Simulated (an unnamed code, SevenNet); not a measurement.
For C (R-3m, No. 166, 4 atoms in the cell; start mp-569304; flat carbon layers in pairs, with a much wider gap between the pairs than within them), the machine-learned potential SevenNet-l3i5 (trained on PBE and PBE+U data) gives:

| Item | Value |
|---|---|
| equilibrium lattice constant a | 2.468 Å |

What does HSE06 in the unnamed code (plane waves, PAW) give for the same quantity?


- lattice constant a: 2.450 Å (drops by 0.7 %)
The lattice parameter c is left out: HSE06 has no dispersion term, so it hardly binds the layers, and its energy barely changes with their spacing.

Changes are worked out from the printed values.

Unless a cell is named, each level is at its own relaxed cell.

Caveats: the relaxation could not lower the start's symmetry, so the cell can be a saddle point above a distorted one (SevenNet-l3i5, HSE06). The unnamed code's density-functional and Hartree–Fock values are scalar-relativistic unless marked +SOC, with PAW data made under PBE.

A start named mp-… is a Materials Project structure, which need not be a measured phase.

The unnamed code is an electronic-structure program.
